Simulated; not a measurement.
Base system: Bi in the A7 type structure (space group R-3m, No. 166; a = 4.472 Å, c = 11.279 Å (hexagonal axes)).

All numbers come from DFT with PBEsol-D3(BJ), PAW potentials and a 420 eV plane-wave cutoff, scalar-relativistic without spin-orbit coupling.

One change was made to it. Results:

The shortest interatomic distance drops by 0.736 Å to 2.326 Å; the density shrinks by 6.94 g/cm³ (10.66 g/cm³ → 3.72 g/cm³); the band gap remains zero.

### Question
Which of these changes matches the shifts?
(A) Bi → Sb
(B) Bi → Te
(C) Bi → P

### Answer
C, Bi → P. For comparison, the shortest interatomic distance in the other runs: Bi → Sb gives 2.910 Å; Bi → Te gives 3.108 Å.

Spin-orbit coupling, missing from the scalar runs, can matter with Bi and Sb. Stability against distortions was not tested. For P and Te in this form, whether it has been made was not checked. Te changed shape or symmetry markedly on relaxing and may have left the parent's structure type. This is not the structure that P has at room temperature and ambient pressure. This is not the structure that Te has at room temperature and ambient pressure.
